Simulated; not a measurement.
The starting structures come from a database of crystals and need not be the phases stable at ambient conditions.

The first run of each system starts from parallel moments on all its atoms from V to Ni; any other order comes from its own run or couplings.

**Exchange in KCrO2 (P6_3/mmc, 8 atoms a cell, 12.0 Å³ an atom, collinear order that the first run's couplings favour within the cell, U_eff Cr 3.7 eV)**

All values below come from PBEsol+U (plane waves, PAW).

Cell vectors (Å): (3.060, 0.000, 0.000); (-1.530, 2.650, 0.000); (0.000, 0.000, 11.863).

Couplings at constrained moments on a 12×12×2 mesh, U_eff Cr 3.70 eV. Fermi-Dirac width 0.05 eV. Tables hold the largest couplings alone.

Convention: E = −Σ J_ij e_i·e_j over ordered pairs i ≠ j of unit vectors, so each pair counts twice and J > 0 favours parallel moments.

Imposed reference state: antiferromagnetic (compensated), moments Cr3 2.53, Cr4 -2.53 μB.

| site | partner | distance (Å) | neighbours | J (meV) |
|---|---|---|---|---|
| Cr3 | Cr3 | 3.06 | 6 | 1.97 |
| Cr4 | Cr4 | 3.06 | 6 | 1.97 |
| Cr3 | Cr3 | 6.12 | 6 | -0.21 |
| Cr4 | Cr4 | 6.12 | 6 | -0.21 |
| Cr3 | Cr4 | 5.93 | 2 | -0.03 |
| Cr4 | Cr3 | 5.93 | 2 | -0.03 |

Question: What follows for the magnetic order?

Answer: The imposed order is stable against small rotations, though it was not shown to be the lowest; its couplings give 32 K (Tyablikov) and 82 K (mean field) for classical moments.
